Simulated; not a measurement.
The reference is BP in the zinc blende structure (space group F-43m, No. 216; a = 4.537 Å).

Level of theory: r2SCAN/PAW, no spin-orbit coupling.

For the base:

| Quantity | Value |
|---|---|
| Gap between the host's bands | 1.41 eV |
| Gap character | indirect, Γ → a point along ⟨100⟩, about 1.1 Å⁻¹ from Γ |

Now apply this change: electron doping at 5.0×10^21 cm⁻³ (0.117 per cell), with a uniform compensating background at fixed cell and a 300 K Fermi–Dirac width.

Q: Estimate the effect on the gap between the host's bands.

A: The gap between the host's bands drops by 0.04 eV (1.41 eV → 1.37 eV).

Q: What does the calculation give for the Fermi level from band edge after the change?

A: The Fermi level relative to the doped band's edge (positive inside the band; to 0.05 eV) is +0.65 eV.

Q: Predict the new gap character.

A: The gap character is still indirect, Γ → a point along ⟨100⟩, about 1.1 Å⁻¹ from Γ.

Charged cell with a jellium background: band edges are those of the host's band count, energies are not comparable with the neutral cell, and many-body gap narrowing is missing. Gaps are read on the SCF mesh and a high-symmetry path. Relaxations started from symmetric cells, and stability against distortions was not tested.
